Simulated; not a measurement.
Base system: SnO2 in the rutile structure (space group P4_2/mnm, No. 136; a = 4.8276 Å, c = 3.2381 Å). Axes: x, y, z lie along a, b, c of the conventional cell.

The values are results of DFT with PBE, PAW potentials and a 420 eV plane-wave cutoff, spin-orbit coupling left out, not measurements.

For the base:

The shortest interatomic distance comes out as 2.089 Å.

It is then changed as follows: tensor shear ε_xz = +1.67 % (engineering shear γ = 0.0334); the atoms relax in the strained cell.

Question: Estimate the effect on the stress, energy relative to the base, shortest interatomic distance and largest internal atomic displacement.

Answer: The stress (xx, yy, zz, yz, xz, xy; compression positive) is (0.11, 0.11, 0.04, 0.00, -2.82, 0.00) GPa; the energy increases by 3.7 meV/atom; the shortest interatomic distance drops by 0.014 Å (2.089 Å → 2.075 Å); the largest internal atomic displacement is 0.013 Å.

Stability against distortions was not tested.
